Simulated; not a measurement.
Unnamed-code run on Mg2Sn (Fm-3m, 3 atoms in the cell): self-consistent single point.

Computed with PBEsol, PAW files made with PBE (plane waves; the unnamed code).

```yaml
crystal:
  lattice:
    - [0.00000, 3.32878, 3.32878]
    - [3.32878, 0.00000, 3.32878]
    - [3.32878, 3.32878, 0.00000]
  atoms:
    - { symbol: Mg, position: [0.25000, 0.25000, 0.25000] }
    - { symbol: Mg, position: [0.75000, 0.75000, 0.75000] }
    - { symbol: Sn, position: [0.00000, 0.00000, 0.00000] }
```

Reference input (self-consistent single point, DFT, PBE, plane waves, PAW files): kpoints.mp_grid.grid = 6 6 6; hamiltonian.xc = pbe; hamiltonian.pseudopotentials = {kind: paw} (the program's default PAW files); scf.occupations.method = gaussian; scf.occupations.width = 0.272 eV. This run's input differs from it in these lines:

Unnamed-code input:
```diff
@@ -13,3 +13,3 @@
 hamiltonian:
-  xc: pbe
+  xc: pbesol
   pseudopotentials: { paw: { folder: ./paw }, kind: paw }
```

The program printed (abridged):

```
SCF iter   1: F=—  HF=-9774.647185 eV  |F-HF|=—  |Δ(HF+E_count)|=         —  Δρ=2.98e-2  dr2=5.45e-1  ethr=3.10e-3  ⟨swp⟩=5.7  Hψ=1582  notcnv=0
all-band conjugate gradients solve this SCF's bands
preconditioner: auto → Kerker (q_TF=auto, 2.398 Å⁻¹)
SCF iter   2: F=—  HF=-9774.545451 eV  |F-HF|=—  |Δ(HF+E_count)|=   1.02e-1  Δρ=1.63e-2  dr2=1.82e-1  ethr=1.60e-3  ⟨swp⟩=2.0  Hψ=646  notcnv=0
   [... lines left out ...]
SCF iter   5: F=—  HF=-9774.537757 eV  |F-HF|=—  |Δ(HF+E_count)|=   1.61e-5  Δρ=3.58e-4  dr2=2.00e-4  ethr=8.20e-6  ⟨swp⟩=2.0  Hψ=402  notcnv=0
SCF iter   6: F=—  HF=-9774.537812 eV  |F-HF|=—  |Δ(HF+E_count)|=   5.44e-5  Δρ=1.70e-4  dr2=4.52e-5  ethr=5.88e-7  ⟨swp⟩=2.9  Hψ=625  notcnv=0
SCF iter   7: F=—  HF=-9774.537825 eV  |F-HF|=—  |Δ(HF+E_count)|=   1.28e-5  Δρ=4.46e-5  dr2=1.36e-6  ethr=1.33e-7  ⟨swp⟩=2.0  Hψ=574  notcnv=0
SCF iter   8: F=-9774.537824 eV  HF=-9774.537824 eV  |F-HF|=1.75e-10  |Δ(HF+E_count)|=   3.51e-7  Δρ=1.04e-5  dr2=8.96e-8  ethr=2.94e-10  ⟨swp⟩=3.5  Hψ=1474  notcnv=0
SCF 1 converged in 8 iterations: F = -9774.537824 eV  dr2 = 8.96e-8
Free energy (F): -9774.537824 eV
Internal energy: -9774.520399 eV  (E = F + TS)
E sigma→0 (E₀):  -9774.529112 eV
Entropy (-TS):   -0.017425 eV (-5.808 meV/atom)
Fermi energy:    7.356872 eV
--- Forces (eV/Å), atoms counted from 1 ---
  atom   1  Mg     0.00000000     0.00000000    -0.00000000
   [... zero for the other atoms too ...]
--- Stress (GPa, compression-positive) ---
        1.850161       0.000000      -0.000000
       -0.000000       1.850161       0.000000
        0.000000      -0.000000       1.850161
  P = ⅓ Tr σ = 1.8502 GPa (18.502 kbar)
  The stress holds the Pulay correction. Without it, at fixed plane waves, as pw.x and ABINIT print it: P = 1.8432 GPa
```

The run converged in 8 iterations. Against the reference run the pressure goes from 3.32 to 1.85 GPa.

The starting cell comes from a database of computed structures (which also holds hypothetical and non-ambient phases and stackings), without a prior relaxation at this level. Its lattice was rescaled by a random factor within 2.5 % of one. The unnamed code's pressure includes its estimate of the finite-basis (Pulay) stress.
